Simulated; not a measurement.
Functionals compared on a constructed model of the (111) surface of fcc Ir, a pseudomorphic layer of In in the host's stacking (bottom of the slab: a bare face, its two planes held), in the program (plane waves, PAW). The structure was relaxed with PBE; the other rows are single points on it. Cutoff 420 eV.

Set-up: 7 atoms, 13.7 Å thick at the start with caps and adatoms (thin: gaps and levels are the slab's own); mesh 16x16x1; 0.1 eV smearing; dipole correction on; 2 atoms held, the rest relaxed; symmetry of the start imposed; no spin, no spin-orbit, no U. In PBE it is, or lies within 0.01 eV a 1x1 cell of, the lowest of the 2 structures of its composition computed so far; subsurface sites and larger cells were not tried. These notes are the PBE run's.

```csv
functional,work function of the top face (eV),rough cost of the single point
PBE,3.65,–
RPBE,___,around 19 core-seconds (rough)
```

What belongs in the gaps?


- RPBE, work function of the top face (eV): 3.51

The program is a code for electronic structure.
